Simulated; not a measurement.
The parent structure is GaP in the zinc blende structure (space group F-43m, No. 216; a = 5.5060 Å). Axes: x, y, z lie along the cube axes.

Modification: biaxial strain +1.00 %, plane normal [001], relaxed out of plane (Cartesian); in-plane vectors clamped, the third vector and the atoms free.

Method: PBE, PAW, 420 eV (scalar-relativistic without spin-orbit coupling).

Q: Give the band edges at the high-symmetry points of the new zone, measured from its valence-band maximum.

A: 
```tsv
point	valence edge (eV)	conduction edge (eV)
Γ	0.00	1.42
X	-2.56	1.72
P	-3.29	4.73
N	-1.05	1.48
M	-2.68	1.60
S	-2.31	2.03
S₀	-2.31	2.03
R	-3.29	4.50
G	-3.29	4.50
```

The gap is 1.42 eV, direct at Γ.

Stability against distortions was not tested. The real GaP has an indirect gap at ambient pressure; PBE orders its close-lying valleys differently. Labels are those of the standard path for the cell's own space group.
